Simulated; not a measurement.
Base system: Pd in the fcc (Cu type) structure (space group Fm-3m, No. 225; a = 3.943 Å). Axes: x, y, z lie along the cube axes.

Computed with PBE, PAW, 420 eV (no spin-orbit coupling).

Base values:

```
Property            Value
---------------  --------
Volume per atom  15.32 Å³
Band gap             zero
```

Now apply this change: biaxial strain −0.37 %, plane normal [001], relaxed out of plane (Cartesian); in-plane vectors clamped, the third vector and the atoms free.

Q: How does this affect the volume per atom?

A: The volume per atom falls by 0.03 Å³ (15.32 Å³ → 15.29 Å³).

Q: What does the calculation give for the band gap after the change?

A: The band gap stays zero.

Stability against distortions was not tested. The final runs are not spin-polarised.
